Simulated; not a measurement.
Consider MgSe in the rock salt structure (space group Fm-3m, No. 225).

```xyz
2
Lattice="0.0000 2.7248 2.7248 2.7248 0.0000 2.7248 2.7248 2.7248 0.0000" Properties=species:S:1:pos:R:3 pbc="T T T"
Mg     0.0000     0.0000     0.0000
Se     2.7248     2.7248     2.7248
```

Cartesian axes are those of the cell as printed.

Calculations: plane-wave PAW DFT at the PBEsol level (unnamed code 420 eV), no spin-orbit coupling.

Perturbation: uniaxial strain ε_zz = −1.00 %, all other strain components held at zero; the atoms relax in the strained cell.

Q: Predict the stress tensor and what it implies for the stiffness.

A: Stress of the strained cell less that of the base (GPa, compression positive):
```
   0.35    0.00    0.00
   0.00    0.35    0.00
   0.00    0.00    1.34
```

Then −Δσ_ii/ε with ε = -0.0100 gives relaxed-ion elastic constants: C33 ≈ 134 GPa, C13 ≈ 35 GPa and C23 ≈ 35 GPa.

No phonon test of stability was made.
